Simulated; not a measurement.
The reference is GaP in the zinc blende structure (space group F-43m, No. 216; a = 5.506 Å).

The other end (x = 1) is InP in the zinc blende structure (space group F-43m, No. 216): 26.46 Å³/atom, gap 0.44 eV.

Computed with DFT with PBE, PAW potentials and a 420 eV plane-wave cutoff, no SOC.

In replaces a fraction x of Ga; each row is one arrangement (x, atoms in the cell, starting space group or random), fully relaxed.

One change was made to it. Results:

| quantity | base | after |
|---|---|---|
| mean first-shell distances | – | Ga–P 2.411 Å (end compound 2.384 Å), In–P 2.570 Å (end compound 2.581 Å) |
| volume per atom | 20.87 Å³ | 24.47 Å³ |

Q: What was done to the base?
(A) x(In) = 0.5, 8 atoms, P-4m2
(B) x(In) = 0.25, 8 atoms, P-43m
(C) x(In) = 0.25, 8 atoms, Cm
(D) x(In) = 0.667, 6 atoms, Imm2

A: D, x(In) = 0.667, 6 atoms, Imm2. For comparison, the mean first-shell distances in the other runs: x(In) = 0.25, 8 atoms, P-43m gives Ga–P 2.403 Å (end compound 2.384 Å), In–P 2.531 Å (end compound 2.581 Å); x(In) = 0.25, 8 atoms, Cm gives Ga–P 2.401 Å (end compound 2.384 Å), In–P 2.537 Å (end compound 2.581 Å); x(In) = 0.5, 8 atoms, P-4m2 gives Ga–P 2.418 Å (end compound 2.384 Å), In–P 2.551 Å (end compound 2.581 Å).

Each cell is one ordered arrangement of few atoms, which overstates ordering effects compared with a random alloy. No phonon test of stability was made.
